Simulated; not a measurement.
NH3 on the (0001) surface of corundum (every outer O closed by H; a constructed slab, bottom: 3 O), one in a cell of 20 Å², started at the site 'top H #2'

Host crystal: corundum, with a band gap (PBE, scalar-relativistic without spin-orbit coupling).

All values below come from PBE with D3(BJ) dispersion (plane waves to 420 eV, PAW).

Slab: 28 atoms, 8.3 Å thick at the start with caps and adatoms under the adsorbate (thin: gaps and levels are the slab's own); k 5x5x1, smearing 0.01 eV, dipole-corrected; 11 atoms held, the rest relaxed; no symmetry held; no spin, no spin-orbit, no U. At the end no host atom lies within bonding distance. In D3-corrected PBE it is, or lies within 0.03 eV of, the lowest of the starts that converged.

- adsorption energy against NH3(g) = -0.50 eV
- gap of the slab on its k-mesh = 3.59 eV
- highest filled level below the top vacuum level = 4.71 eV
- change of the step from the bottom to the top vacuum level, against the clean slab = -0.78 eV
- energy released by relaxation = 0.39 eV
- height of the binding atom over the mean of the host atoms within 0.3 Å of the top one = 1.681 Å
- nearest host atoms of the binding atom = H at 1.97 Å, H at 2.71 Å, O at 2.87 Å
- largest move of a host atom = 0.08 Å
- caution = the clean host was not checked against rearrangement in a larger or rattled cell
- note = in the relaxation the adsorbate left its starting site by 2.1 Å
- cost = roughly 28 core-minutes

A negative adsorption energy means that the adsorbate is more stable on the surface than in its reference.
